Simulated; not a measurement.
Consider InP in the zinc blende structure (space group F-43m, No. 216; a = 5.878 Å).

Levels (PAW): PBEsol (420 eV, no spin-orbit coupling); HSE06 (420 eV, scalar-relativistic without spin-orbit coupling).

Its gap is 0.57 eV with PBEsol and 1.45 eV with HSE06.

Perturbation: a fraction x = 0.25 of the P sites is given to As, ordered in a cell of 8 atoms (starting symmetry P-43m) and fully relaxed.

With PBEsol the gap becomes 0.31 eV.

### Question
If the HSE06 correction stayed the same, what would the HSE06 gap be, and what does the HSE06 run give?

### Answer
A rigid correction of +0.88 eV gives 1.19 eV. The HSE06 run gives 1.16 eV, so the two effects roughly add.

Single points use the geometry relaxed with PBEsol. These are small ordered cells, not random alloys; other orderings at the same x differ. Whether these cells are dynamically stable was not tested. All final runs are without spin polarisation.
